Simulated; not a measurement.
Consider GaP in the zinc blende structure (space group F-43m, No. 216; a = 5.5060 Å). Axes: x, y, z lie along the cube axes.

Perturbation: strain tensor (xx, yy, zz, yz, xz, xy) = (−1.45, −2.11, +0.77, −0.43, −0.86, −0.50) %, atoms relaxed at fixed cell.

Levels (PAW): PBE (420 eV, no spin-orbit coupling); r2SCAN (500 eV, without spin-orbit coupling); HSE06 (420 eV, spin-orbit coupling left out); PBE+SOC (420 eV, with spin-orbit coupling).

One geometry, relaxed with PBE, under each level:

The valence-band top lists the three highest levels at Γ (Kramers pairs under SOC), from the VBM.

```json
[
 {"level": "PBE", "band gap": "1.35 eV", "lowest conduction level above the VBM at special points": "R 1.36 eV; V 1.38 eV; T 1.49 eV; Z 1.54 eV", "valence-band top at Γ": "0.00, -0.10, -0.24 eV", "pressure": "2.32 GPa"},
 {"level": "r2SCAN", "band gap": "(withheld)", "lowest conduction level above the VBM at special points": "(withheld)", "valence-band top at Γ": "–", "pressure": "(withheld)"},
 {"level": "HSE06", "band gap": "2.01 eV", "lowest conduction level above the VBM at special points": "R 2.17 eV; V 2.02 eV; T 2.12 eV; Γ 2.63 eV", "valence-band top at Γ": "–", "pressure": "–"},
 {"level": "PBE+SOC", "band gap": "1.34 eV", "lowest conduction level above the VBM at special points": "R 1.35 eV; V 1.37 eV; T 1.48 eV; Z 1.53 eV", "valence-band top at Γ": "0.00, -0.11, -0.26 eV", "pressure": "2.30 GPa"}
]
```

Question: Give the withheld r2SCAN results.

Answer: 
- r2SCAN, band gap: 1.59 eV
- r2SCAN, lowest conduction level above the VBM at special points: R 1.71 eV; V 1.62 eV; T 1.73 eV; Z 1.90 eV
- r2SCAN, pressure: -0.14 GPa

Single points use the geometry relaxed with PBE. Their cutoffs differ, which shifts pressures a little. HSE06 gaps are upper bounds (no full band path). Differences between runs with and without spin-orbit coupling are approximate. No phonon test of stability was made. k-point labels follow each cell's own Brillouin zone.
